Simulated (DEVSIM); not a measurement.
Structure: Cr/Ta2O5/p-Si capacitor, at 400 K.

```csv
layer (left to right),material,thickness (nm),Na (cm⁻³)
1,Ta2O5,8.50,-
2,Si,1900,9.4e16
```

Metal gate on the left, work function 4.5 eV. Fixed charge at the semiconductor interface -1e11 cm⁻² (in units of +e); no interface traps.

The device is made up for the run: typed textbook-type constants, with dimensions and the other settings drawn at random. Values at 300 K; Nc and Nv go as T^1.5, mobilities as T to minus their exponent, the gap by Varshni's rule with the affinity fixed.

```tsv
parameter	Ta2O5	Si
gap (eV)	4.4	1.124
affinity (eV)	3.3	4.05
permittivity	24	11.7
Nc (cm⁻³)	-	2.86e19
Nv (cm⁻³)	-	3.1e19
Varshni α (eV/K)	-	0.000473
Varshni β (K)	-	636
```

Simulated with DEVSIM: 1D Poisson equation in equilibrium, Boltzmann statistics, complete ionisation; no quantum confinement or tunnelling. Metal contacts follow the ideal Schottky-Mott rule: no Fermi-level pinning, no interface dipoles.

Problem. Tabulate band edges, carrier densities and field at 0.1 V on the gate.

Solution. Energies count from the Fermi level of the right contact; mesh points crowd at the junctions.

```csv
x (μm),Ec (eV),Ev (eV),n (cm⁻³),p (cm⁻³),field (V/cm)
0.000,1.100,-3.300,< 1e2,< 1e2,63000
0.001151,1.107,-3.293,< 1e2,< 1e2,63000
0.003122,1.120,-3.280,< 1e2,< 1e2,63000
0.005847,1.137,-3.263,< 1e2,< 1e2,63000
0.008015,1.150,-3.250,< 1e2,< 1e2,63000
0.009024,0.410,-0.687,3.0e14,1.1e11,110000
0.01089,0.430,-0.666,1.7e14,1.9e11,110000
0.01682,0.493,-0.603,2.7e13,1.2e12,100000
0.02730,0.591,-0.505,1.6e12,2.1e13,86000
0.04938,0.747,-0.350,1.7e10,1.9e15,54000
0.09590,0.870,-0.227,4.8e8,6.7e16,7300
0.2438,0.882,-0.215,3.4e8,9.4e16,≈ 0
0.5053,0.882,-0.215,3.4e8,9.4e16,≈ 0
1.021,0.882,-0.215,3.4e8,9.4e16,≈ 0
1.577,0.882,-0.215,3.4e8,9.4e16,≈ 0
1.752,0.882,-0.215,3.4e8,9.4e16,≈ 0
1.835,0.882,-0.215,3.4e8,9.4e16,≈ 0
1.874,0.882,-0.215,3.4e8,9.4e16,≈ 0
1.896,0.882,-0.215,3.4e8,9.4e16,≈ 0
1.903,0.882,-0.215,3.4e8,9.4e16,≈ 0
1.907,0.882,-0.215,3.4e8,9.4e16,≈ 0
1.909,0.882,-0.215,3.4e8,9.4e16,≈ 0
```
